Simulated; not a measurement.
Consider Os in the hcp (Mg type) structure (space group P6_3/mmc, No. 194; a = 2.754 Å, c = 4.347 Å; relaxed with 0.1 eV smearing). Axes: x lies along a and z along c of the hexagonal cell.

All numbers come from Kohn–Sham DFT with the PBE functional, run with PAW and 420 eV plane waves, no spin-orbit coupling.

Strains are applied to the cell and any free atomic positions relax.

One change was made to it. Results:

```json
[
 {"quantity": "energy relative to the base (free energy F)", "base": "0 meV/atom", "after": "+5.9 meV/atom"},
 {"quantity": "shortest interatomic distance", "base": "2.693 Å", "after": "2.668 Å"}
]
```

Task: What was done to the base?
A) tensor shear ε_xz = +0.57 %
B) tensor shear ε_xz = +1.43 %
C) tensor shear ε_xz = +0.29 %
D) tensor shear ε_xz = +2.00 %
E) tensor shear ε_xz = +1.14 %

Result: E, tensor shear ε_xz = +1.14 %. For comparison, the energy relative to the base in the other runs: tensor shear ε_xz = +0.29 % gives +0.4 meV/atom; tensor shear ε_xz = +0.57 % gives +1.5 meV/atom; tensor shear ε_xz = +1.43 % gives +9.3 meV/atom; tensor shear ε_xz = +2.00 % gives +18 meV/atom.

No phonon test of stability was made. The final runs are not spin-polarised.
